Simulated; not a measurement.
Start of a relaxation of (V,Ta)N alloy cell TaVN2 (rock salt start), prepared with a machine-learned potential:

```
CELL_PARAMETERS angstrom
     -0.00091     4.28277     4.28436
      4.28277    -0.00091     4.28436
      4.28187     4.28187     0.00000
ATOMIC_POSITIONS crystal
  Ta 0.00000 0.00000 0.00000
  V  0.00000 0.00000 0.50000
  Ta 0.00000 0.50000 0.00000
  V  0.00000 0.50000 0.50000
  V  0.50000 0.00000 0.00000
  Ta 0.50000 0.00000 0.50000
  Ta 0.50000 0.50000 0.00000
  V  0.50000 0.50000 0.50000
  N  0.24418 0.24418 0.25582
  N  0.25582 0.25582 0.74418
  N  0.25000 0.75000 0.26133
  N  0.25000 0.75000 0.73819
  N  0.75000 0.25000 0.26181
  N  0.75000 0.25000 0.73867
  N  0.74418 0.74418 0.25583
  N  0.75582 0.75582 0.74418
```

Level of theory: PBE (plane waves to 420 eV, PAW). Scalar-relativistic, without spin–orbit coupling; the runs are not spin-polarised. Its k-point mesh 5×5×5, Fermi–Dirac width 0.05 eV.

Held fixed: nothing of the cell; free forces relaxed under 0.03 eV/Å.

What does it relax into, and how much energy is released?

The energy falls by 0.030 eV, and the end has space group Imma, which the start had and the run cannot lower.

```
CELL_PARAMETERS angstrom
     -0.01135     4.28601     4.29369
      4.28601    -0.01135     4.29369
      4.27466     4.27466     0.00000
ATOMIC_POSITIONS crystal
  Ta 0.00000 0.00000 0.00000
  V  0.00000 0.00000 0.50000
  Ta 0.00000 0.50000 0.00000
  V  0.00000 0.50000 0.50000
  V  0.50000 0.00000 0.00000
  Ta 0.50000 0.00000 0.50000
  Ta 0.50000 0.50000 0.00000
  V  0.50000 0.50000 0.50000
  N  0.24634 0.24634 0.25366
  N  0.25366 0.25366 0.74634
  N  0.25000 0.75000 0.25670
  N  0.25000 0.75000 0.74144
  N  0.75000 0.25000 0.25856
  N  0.75000 0.25000 0.74330
  N  0.74634 0.74634 0.25366
  N  0.75366 0.75366 0.74634
```
